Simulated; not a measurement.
System: cubic perovskite LaAlO₃ (cubic high-temperature phase). Method: PBEsol+SOC (plane waves, PAW).

Settings: plane-wave cutoff 520 eV, 10×10×10 k mesh, Fermi–Dirac smearing 0.01 eV, PAW data made under PBE.

A third-order Birch–Murnaghan fit to the energies gives V0 = 10.732 Å³/atom, B0 = 208 GPa, B′ = 4.3.

| V (Å³/atom) | P (GPa) |
|---|---|
| 10.087 | 14.66 |
| 10.302 | … |
| 10.517 | 4.39 |
| 10.731 | 0.01 |
| 10.946 | -3.94 |
| 11.160 | -7.48 |
| 11.375 | … |

Estimate the withheld pressures from this fit; the answers are the runs' own values.


- 10.302, P (GPa): 9.25
- 11.375, P (GPa): -10.68

The formula P = (3/2) B0 (x^(7/3) − x^(5/3)) [1 + (3/4)(B′ − 4)(x^(2/3) − 1)] with x = V0/V meets the computed pressures within 0.08 GPa when these rounded values are put in.

Measured, for comparison: bulk modulus 215 ± 4 GPa (room temperature, no zero-point or thermal correction, cubic phase above 14 GPa, extrapolated to zero pressure; as tabulated in Guennou et al. (2011), arXiv:1105.1276). Computed less measured: bulk modulus -3.3 %.

Note: the relaxation could not lower the start's symmetry, so the cell can be a saddle point above a distorted one.
